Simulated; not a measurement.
# TaN: alloy series

Base system: TaN in the rock salt structure (space group Fm-3m, No. 225).

```
TaN
1.0
    0.00000     2.18780     2.18780
    2.18780     0.00000     2.18780
    2.18780     2.18780     0.00000
N Ta
1 1
Direct
  0.00000   0.00000   0.00000
  0.50000   0.50000   0.50000
```

The other end (x = 1) is NbN in the rock salt structure (space group Fm-3m, No. 225): 10.50 Å³/atom, gap zero.

Nb replaces a fraction x of Ta; each row is one arrangement (x, atoms in the cell, starting space group or random), fully relaxed.

Levels (PAW): PBEsol (420 eV, no SOC); r2SCAN (500 eV, no spin-orbit coupling).

Pressures by level, all at the geometries relaxed with PBEsol:

```csv
case,PBEsol,r2SCAN
base,0.0 GPa,5.1 GPa
"x(Nb) = 0.333, 6 atoms, I4/mmm",0.0 GPa,5.8 GPa
"x(Nb) = 0.5, 8 atoms, P4/nmm",0.0 GPa,…
"x(Nb) = 0.667, 6 atoms, I4/mmm",0.0 GPa,…
"x(Nb) = 0.75, 8 atoms, R-3m",0.0 GPa,…
```

Problem. Some entries are withheld; estimate them.

Solution. 
- x(Nb) = 0.5, 8 atoms, P4/nmm, r2SCAN: 6.0 GPa
- x(Nb) = 0.667, 6 atoms, I4/mmm, r2SCAN: 6.5 GPa
- x(Nb) = 0.75, 8 atoms, R-3m, r2SCAN: 6.7 GPa

Single points use the geometry relaxed with PBEsol. Their cutoffs differ, which shifts pressures a little. Each cell is one ordered arrangement of few atoms, which overstates ordering effects compared with a random alloy. Whether these cells are dynamically stable was not tested. The final runs are not spin-polarised. This is not the structure that TaN has at room temperature and ambient pressure.
